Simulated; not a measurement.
**One hop of the Li vacancy in Li2S (Fm-3m), charge state -1**

Defect migration in Li2S (Fm-3m): Li vacancy, charge state -1. The numbers are results of PBE, PAW (plane waves to 420 eV), not measurements.

Settings: 96 host sites, the relaxed PBE lattice, the Γ point alone, smearing 0.01 eV, spin-restricted, no image-charge correction. No zero-point or tunnelling terms. The charge state is imposed; whether it is stable for some Fermi level was not computed. Forms of the defect that were not tried may lie lower.

Barriers: single points on a 2×2×2 k-point mesh shifted by half a step at the bands' geometries.

```
Route                                       Start site over the lowest site run (eV)  Hop (Å)  Forward barrier (eV)  Backward barrier (eV)                               Neighbours at the start  Neighbours at the saddle                        Saddle order  Forward, on the band's own sampling (eV)
------------------------------------------  ----------------------------------------  -------  --------------------  ---------------------  ----------------------------------------------------  ------------------------  ----------------------------------  ----------------------------------------
a nearby Li atom hops onto the vacant site                                      0.00     2.47                  0.30                   0.30  4 Li at 2.86, Li at 3.04; 2 S at 2.42, 2 S at 2.58 Å             2 S at 2.24 Å  not checked, on a symmetry element                                      0.30
```

Paths come from climbing-image nudged elastic band runs.  A band can be held on a symmetry element, so unchecked saddle points there may be too high.

The whole set of runs took around 0.4 core-hours (rough).
